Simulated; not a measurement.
Functionals compared on the (111) surface of orthorhombic SrSnO3 in its 1x1 cell (cut with top plane 2 O + 2 Sn, bottom plane 2 O + 2 Sn), relaxed from an ideal cut (the real face may reconstruct), outermost plane spacing 0.14 Å in the ideal cut (one of several cuts of this face), with 2 Sn, 4 O a cell over the bulk's ratio (in the relaxation 18 O–Sr bonds formed; 12 O–Sr bonds broke; like top atoms buckled by 0.7 Å), in the program (plane waves, PAW). The structure was relaxed with PBE; the other rows are single points on it, each with its references at the same level. Cutoff 420 eV (500 eV for r2SCAN).

Set-up: 66 atoms, O40Sn14Sr12, 11.3 Å thick at the start; mesh 4x3x1; 0.025 eV smearing; dipole correction on; all atoms relaxed; symmetry of the start imposed; no spin (no spin-polarised run to compare, though such a face may carry moments), no spin-orbit, no U. The slab shows no gap over 0.04 eV on its mesh. These notes are the PBE run's.

```csv
functional,work function of the top face (eV),ionisation potential (eV),rough cost of the single point
PBE,5.60,6.11,–
LDA,(withheld),(withheld),roughly 21 core-minutes
PBEsol,5.68,6.18,around 24 core-minutes (rough)
RPBE,5.44,5.97,very roughly 21 core-minutes
r2SCAN,5.71,6.31,about 40 core-minutes (a rough figure)
```

Task: Fill in the missing entries.

Result: 
- LDA, work function of the top face (eV): 5.99
- LDA, ionisation potential (eV): 6.48

The program is a quantum-chemistry and plane-wave code.
